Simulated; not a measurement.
Input and output of a self-consistent single point for PtSe2 (P3m1, 3 atoms in the cell) (unnamed code).

Computed with PBE (plane waves, PAW; the unnamed code).

```xyz
3
Lattice="1.8594 -3.2206 0.0000 1.8594 3.2206 0.0000 0.0000 0.0000 5.0648" Properties=species:S:1:pos:R:3 pbc="T T T"
Pt     0.0000     0.0000     0.0500
Se     1.8594     1.0735     1.2915
Se     1.8594    -1.0735     3.7732
```

Reference input (self-consistent single point, DFT, PBE, plane waves, default PAW files): basis.ecutwfc = 420 eV; kpoints.mp_grid.grid = 8 8 5; hamiltonian.xc = pbe; hamiltonian.pseudopotentials = {kind: paw} (the program's default PAW files); scf.occupations.method = fermi_dirac; scf.occupations.width = 0.01 eV. This run's input differs from it in these lines:

Unnamed-code input:
```diff
@@ -14,3 +14,3 @@
   mp_grid:
-    grid: [8, 8, 5]
+    grid: [13, 13, 8]
 hamiltonian:
@@ -22,3 +22,3 @@
     method: fermi_dirac
-    width: 0.01
+    width: 0.1
 output:
```

The program printed (abridged):

```
SCF iter   1: F=—  HF=-23462.256963 eV  |F-HF|=—  |Δ(HF+E_count)|=         —  Δρ=2.59e-3  dr2=2.83e-3  ethr=1.77e-3  ⟨swp⟩=5.4  Hψ=16873  notcnv=0
all-band conjugate gradients solve this SCF's bands
preconditioner: auto → LDOS
SCF iter   2: F=—  HF=-23462.259173 eV  |F-HF|=—  |Δ(HF+E_count)|=   2.21e-3  Δρ=1.38e-3  dr2=1.67e-3  ethr=5.66e-6  ⟨swp⟩=2.0  Hψ=7841  notcnv=0
SCF iter   3: F=—  HF=-23462.258821 eV  |F-HF|=—  |Δ(HF+E_count)|=   3.51e-4  Δρ=2.92e-4  dr2=4.79e-5  ethr=3.34e-6  ⟨swp⟩=2.0  Hψ=5727  notcnv=0
SCF iter   4: F=—  HF=-23462.258807 eV  |F-HF|=—  |Δ(HF+E_count)|=   1.44e-5  Δρ=4.04e-5  dr2=8.60e-7  ethr=9.57e-8  ⟨swp⟩=2.0  Hψ=7915  notcnv=0
SCF iter   5: F=—  HF=-23462.258808 eV  |F-HF|=—  |Δ(HF+E_count)|=   5.25e-7  Δρ=1.15e-5  dr2=1.71e-7  ethr=1.72e-9  ⟨swp⟩=2.0  Hψ=7249  notcnv=0
SCF iter   6: F=-23462.258808 eV  HF=-23462.258808 eV  |F-HF|=4.79e-9  |Δ(HF+E_count)|=   1.45e-8  Δρ=2.96e-6  dr2=2.90e-9  ethr=2.00e-10  ⟨swp⟩=4.7  Hψ=17157  notcnv=0
SCF 1 converged in 6 iterations: F = -23462.258808 eV  dr2 = 2.90e-9
Free energy (F): -23462.258808 eV
Internal energy: -23462.236568 eV  (E = F + TS)
E sigma→0 (E₀):  -23462.247688 eV
Entropy (-TS):   -0.022240 eV (-7.413 meV/atom)
Fermi energy:    13.292172 eV
--- Forces (eV/Å), atoms counted from 1 ---
  atom   1  Pt    -0.00000000    -0.00000000    -0.79503637
  atom   2  Se     0.00000000     0.00000000     0.70356755
  atom   3  Se     0.00000000    -0.00000000     0.09146857
--- Stress (GPa, compression-positive) ---
        7.061382      -0.000000       0.000000
       -0.000000       7.061382       0.000000
        0.000000       0.000000       4.353006
  P = ⅓ Tr σ = 6.1586 GPa (61.586 kbar)
  The stress holds the Pulay correction. Without it, at fixed plane waves, as pw.x and ABINIT print it: P = 6.1260 GPa
```

The run converged in 6 iterations. Against the reference run the free energy drops by 3.5 meV/atom, the pressure moves little (6.12 to 6.16 GPa) and the largest force moves little (0.792 to 0.795 eV/Å).

The starting cell has typed, rounded lattice constants, without a prior relaxation at this level. Its lattice was rescaled by up to half a per cent. One atom was moved a little off its site on purpose. Spin-orbit coupling is off. Spin polarisation is off. With a pressure of about 6 GPa the cell is away from its equilibrium volume at this level. The unnamed code's pressure includes its estimate of the finite-basis (Pulay) stress.
